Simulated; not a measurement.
# Effect of isotropic strain +3.00 % on WS2

Consider WS₂ (space group P6_3/mmc, No. 194; a = 3.1541 Å, c = 12.1408 Å; layered, stacked along the Cartesian z axis).

Modification: an isotropic linear strain of +3.00 %; the atoms relax in the strained cell.

Level of theory: PBE-D3(BJ), no spin-orbit coupling. k-mesh 12×12×3 (Γ-centred); smearing 0.05 eV (Fermi–Dirac).

```csv
quantity,base,changed,shift
volume per atom,17.43 Å³,19.05 Å³,+1.62 Å³
space group,P6_3/mmc (No. 194),P6_3/mmc (No. 194),–
energy relative to the base (free energy F),0 meV/atom,+32 meV/atom,+32 meV/atom
"pressure (mean of the normal stresses, compression positive)",0.00 GPa,-5.91 GPa,-5.91 GPa
band gap (an upper bound: an edge found on the path is not a true extremum; the changed cell),0.88 eV,0.78 eV,-0.10 eV
largest internal atomic displacement,–,0.076 Å,–
```

Final structure:

```
CELL_PARAMETERS angstrom
      3.24876     0.00000     0.00000
     -1.62438     2.81351     0.00000
      0.00000     0.00000    12.50506
ATOMIC_POSITIONS crystal
  W  0.66667 0.33333 0.75000
  W  0.33333 0.66667 0.25000
  S  0.66667 0.33333 0.37365
  S  0.33333 0.66667 0.87365
  S  0.33333 0.66667 0.62635
  S  0.66667 0.33333 0.12635
```

Cost of the whole job for the changed cell (relaxation, final SCF and bands): roughly 50 core-seconds.

Spin-orbit coupling, missing from the scalar runs, can matter with W. Stability against distortions was not tested.
